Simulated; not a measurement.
The reference is CsSnBr$_{3}$ in the cubic perovskite structure (space group Pm-3m, No. 221; a = 5.764 Å). Axes: x, y, z lie along the cube axes.

All numbers come from PBEsol (plane waves to 420 eV, PAW, no spin-orbit coupling), earlier PAW set.

The change: uniaxial strain ε_xx = −1.06 %, all other strain components held at zero, atoms relaxed at fixed cell.

Question: Predict the stress tensor and what it implies for the stiffness.

Answer: Stress of the strained cell less that of the base (GPa, compression positive):
```
   0.58    0.00    0.00
   0.00    0.07    0.00
   0.00    0.00    0.07
```

Then −Δσ_ii/ε with ε = -0.0106 gives relaxed-ion elastic constants: C11 ≈ 55 GPa.

Stability against distortions was not tested. Many cubic perovskites are stable only at high temperature; tilts and polar distortions were not tested.

The program is a first-principles code.
